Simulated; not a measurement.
**Mg2Ge: Ge → Ga**

Base system: Mg2Ge in the anti-fluorite structure (space group Fm-3m, No. 225; a = 6.364 Å).

It is then changed as follows: Ga takes the place of Ge on all its sites; the structure is relaxed again.

Method: PBEsol, without spin-orbit coupling. Settings: 13×13×13 k-points, 0.05 eV Fermi–Dirac smearing.

- Volume per atom: 22.25 Å³ (base 21.48 Å³)
- Density: 2.94 g/cm³ (base 3.12 g/cm³)
- Lattice parameter a: 6.440 Å (base 6.364 Å)
- Space group: Fm-3m (No. 225) (base Fm-3m (No. 225))
- Shortest interatomic distance: 2.788 Å (base 2.756 Å)
- Band gap: zero (base 0.08 eV)

Final structure:

```
Mg2Ga
1.0
    0.00000     3.21984     3.21984
    3.21984     0.00000     3.21984
    3.21984     3.21984     0.00000
Ga Mg
1 2
Direct
  0.00000   0.00000   0.00000
  0.25000   0.25000   0.25000
  0.75000   0.75000   0.75000
```

Cost of the whole job for the changed cell (relaxation, final SCF and bands): very roughly 30 core-seconds.

Whether these cells are dynamically stable was not tested. As relaxed here, Mg2Ga is a hypothetical phase, not in the database extracts checked. The zero or small gap of Mg2Ge can change with the level of theory.
